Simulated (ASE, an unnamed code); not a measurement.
A thermal frame of CdF2 (fluorite type), cell Cd32F64, with the crystal as the starting point [in the CHGNet run: it stayed crystalline; mean temperature 298 K (target 300 K); density 5.81 g/cm³, volume +10 % from the start crystal's], from MD with the machine-learned potential CHGNet 0.3.0 in ASE at 300 K. These are r2SCAN (plane waves, PAW; the unnamed code) values and carry that method's errors.

| Quantity | Value |
|---|---|
| plane-wave cutoff | 500 eV |
| k-points | Γ only |
| Fermi-Dirac width | 0.026 eV |
| spin | not polarised; no spin-orbit coupling |

A check of the k-sampling: on the last frame of the same run a denser mesh moved the PBE forces by 0.004 eV/Å rms, the static pressure by -0.04 GPa and the free energy by -3 meV/atom.

```xyz
96
Lattice="11.1208 0.0000 0.0000 0.0000 11.1208 0.0000 0.0000 0.0000 11.1208" Properties=species:S:1:pos:R:3:forces:R:3 pbc="T T T"
Cd    0.0762    0.1603    0.2674  -0.311  -0.658   0.165
F     1.3986    4.3920    4.6384  -0.511   0.242  -0.360
F     1.4198    1.5609    4.4978  -0.012  -0.481  -0.381
Cd   -0.1603    3.0812    2.8885  -0.166  -1.064   0.892
F     1.6988    1.5817    1.7205  -0.368  -0.616   0.391
F     1.1248    4.3492    1.8669   0.121   0.664  -0.273
Cd    3.0508    0.2382    2.9431  -0.127   0.020   0.151
F     3.7997    4.4567    1.6490   0.426  -0.183   0.535
F     4.3796    1.7738    1.6046  -0.112  -0.710  -0.121
Cd    2.6917    2.8805    0.3375   0.661   0.661  -0.553
F     4.2851    1.8163    4.4058  -0.077  -0.697  -0.278
F     4.0823    4.4829    4.5546   0.151   0.077  -0.481
Cd    0.2346    0.1064    5.7969  -0.242   0.030   0.122
F     1.2194    4.1165   10.3751  -0.462   0.382  -0.662
F     1.1944    1.5033   10.0908   0.167  -0.011  -0.309
Cd   -0.0522    2.9631    8.6205   0.219  -0.262  -0.304
F     1.5941    1.6406    7.3623  -0.042  -0.034  -0.188
F     1.0532    4.5249    7.3576  -0.426  -0.347   0.321
Cd    2.7643    0.2847    8.7070  -0.466  -0.330  -0.387
F     3.7793    3.8867    7.2918  -0.070   0.427   0.304
F     4.3571    1.3581    7.1287  -0.389  -1.237  -0.378
Cd    2.7253    2.8347    5.6535   0.229   0.761   0.782
F     3.9905    1.6318    9.9342   0.270  -0.308   0.301
F     3.8984    4.4114   10.1493   0.222  -0.061  -0.266
Cd   -0.1823    5.6483    0.2029   0.211   0.020   0.039
F     1.4845    9.8604    4.4574   0.613   0.012   0.402
F     1.4409    7.1697    4.5722  -0.247  -0.493  -0.452
Cd    0.3233    8.3963    3.0635  -1.241   1.075  -0.044
F     1.4533    7.0623    1.6920  -0.632   0.079  -0.295
F     1.6390    9.8094    1.8376   0.306   0.261  -0.503
Cd    2.6168    5.7838    3.1081   0.522  -0.697   0.210
F     4.4551    9.7536    1.1362  -0.491   0.480  -0.061
F     4.0107    7.0712    1.6342   0.212   0.249  -0.335
Cd    2.8943    8.4828    0.1412  -0.391   0.003  -0.065
F     4.2631    7.1550    4.2575  -0.767   0.244   0.267
F     4.6061   10.1152    4.0500  -0.906   0.437  -0.501
Cd   -0.3397    5.7871    5.6763   1.480  -0.457   0.643
F     1.3601    9.8717   10.0756   0.299  -0.285   0.428
F     1.0778    6.9452    9.9666  -0.062   0.091   0.184
Cd   -0.1030    8.4631    8.7510   0.496   0.161  -0.475
F     1.2146    7.1049    7.2266   0.142   0.335   0.085
F     1.6024    9.8214    7.3883   0.378   0.342  -0.326
Cd    2.6163    5.6261    8.5344   0.050  -0.371  -0.033
F     4.6144    9.2538    6.5158  -0.068   0.472   0.235
F     4.1263    6.7789    7.1497  -0.083  -0.049   0.021
Cd    2.7004    8.3400    5.9200   0.183   0.221   0.535
F     3.8472    6.9723    9.8680   0.381   0.642   0.342
F     4.1696    9.7934    9.4381   0.041   0.089   0.122
Cd    5.7175    0.1384   -0.1182  -0.250  -0.132   0.665
F     6.8543    4.4108    4.1115   0.395   0.251  -0.238
F     7.0941    1.7245    3.8616   0.044   0.163   0.179
Cd    5.4087    3.1747    2.9313   0.110  -0.229   0.268
F     7.1965    1.3816    1.1453   0.129  -0.022  -0.546
F     6.6482    4.3009    1.2590   0.311  -0.070   0.428
Cd    8.4990    0.1381    2.8565  -0.228   0.097  -0.100
F     9.4495    4.2408    1.3128  -0.032   0.268   0.248
F    10.0718    1.5454    1.5121  -0.328  -0.177   0.425
Cd    8.1099    3.0568   -0.1586   0.577  -0.789   0.857
F     9.8101    1.7058    4.4098  -0.021   0.223  -0.509
F     9.7142    4.5742    4.1809  -0.407  -0.282  -0.450
Cd    5.6898    0.1000    5.7097  -0.270  -0.510  -0.630
F     6.7809    3.9133    9.6124  -0.224   0.908  -0.446
F     6.6375    1.3052    9.3317   0.665  -0.713   0.420
Cd    5.5012    2.7808    8.2292  -0.283   1.033  -0.086
F     7.0729    1.4190    6.6854   0.671   0.542   0.187
F     6.6432    4.3236    6.8002   0.104   0.081   0.168
Cd    8.4516    0.2057    8.3321   0.411   0.068   0.185
F     9.3404    4.1398    6.9979   0.276   0.451   0.014
F    10.0832    1.4199    7.1093  -0.444   0.004   0.388
Cd    8.2799    2.9979    5.4649  -0.484  -0.388  -0.177
F     9.4873    1.6914    9.8628  -0.057  -0.063  -0.314
F     9.6871    4.4193    9.7002  -0.268   0.496   0.047
Cd    5.3172    5.7062    0.2262  -0.710   0.120  -0.711
F     7.1689   10.0802    4.2515   0.288  -0.192   0.806
F     6.9276    7.1537    4.0798   0.317  -0.188  -0.144
Cd    5.4823    8.4091    2.8566   0.591   0.531  -0.305
F     6.7196    7.1235    1.3422   0.304  -0.488  -0.275
F     6.9579    9.7322    1.6263   0.628   0.254  -0.314
Cd    8.2097    5.6912    2.7024  -0.491   0.366   0.353
F     9.8522    9.7466    1.7071   0.153   0.327  -0.535
F     9.5503    7.0679    1.6132   0.389  -0.406  -0.280
Cd    8.2533    8.5343    0.1382  -0.125   0.390   0.919
F     9.6936    7.3368    4.4869   0.493  -0.233  -0.778
F     9.9429    9.9813    4.3353  -0.020   0.237   0.349
Cd    5.5650    5.9045    5.5684   0.129  -0.366   0.021
F     6.8922    9.6738    9.9022   0.046  -0.096  -0.046
F     6.8080    6.7760    9.5524  -0.500   0.061   0.132
Cd    5.6390    8.3184    8.3310  -0.279   0.237   0.013
F     6.9793    7.2453    6.7732  -0.019  -0.192   0.283
F     7.1528    9.8762    7.2196   0.222   0.082  -0.252
Cd    8.2852    5.7782    8.2579  -0.397  -0.628   0.212
F    10.0591    9.8247    7.2561  -0.581  -0.061  -0.485
F     9.6059    7.0158    7.0271  -0.010   0.316   0.638
Cd    8.4732    8.7272    5.6427  -0.313   0.082   0.006
F     9.3842    7.2951    9.9193   0.570  -0.410  -0.327
F     9.7606   10.0803    9.8989  -0.199  -0.081   0.288
```

```json
{
 "free energy on this k-sampling (the code's own zero, frozen cores included)": "-316452.4 eV",
 "static pressure (no kinetic part)": "-5.09 GPa",
 "rms_force_component": "0.413 eV/Å",
 "largest_force": "1.68 eV/Å on atom 37",
 "Kohn-Sham gap at the supercell's Γ point": "3.18 eV"
}
```

Static stress tensor (GPa, compression positive):
```
-5.21   0.13   0.04
 0.13  -4.96   0.15
 0.04   0.15  -5.08
```
